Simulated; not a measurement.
## Band gap of GeS (Cmcm, No. 63, 4 atoms in the cell; start mp-12910; a measured phase of this formula has another space group) at several levels of theory

No measured value is used here.

```
level (code)              value (eV)
-------------------  ---------------
LDA         0.16 (indirect)
PBEsol+SOC  0.15 (indirect)
HSE06+SOC        (withheld)
PBE0        1.21 (indirect)
```

Question: Complete the blanks.

Answer: 
- HSE06+SOC, value (eV): 0.62 (indirect)

Computed values are for a static lattice. Levels without +SOC have no spin–orbit coupling; where heavier elements are present it shifts gaps, mostly down, and can invert bands.  Values are at the PBE-D3(BJ) cell. Cutoffs and k meshes differ between the levels. The program's density-functional and Hartree–Fock values are scalar-relativistic unless marked +SOC, with PAW data made under PBE.

A start named mp-… is a Materials Project structure, which need not be a measured phase.
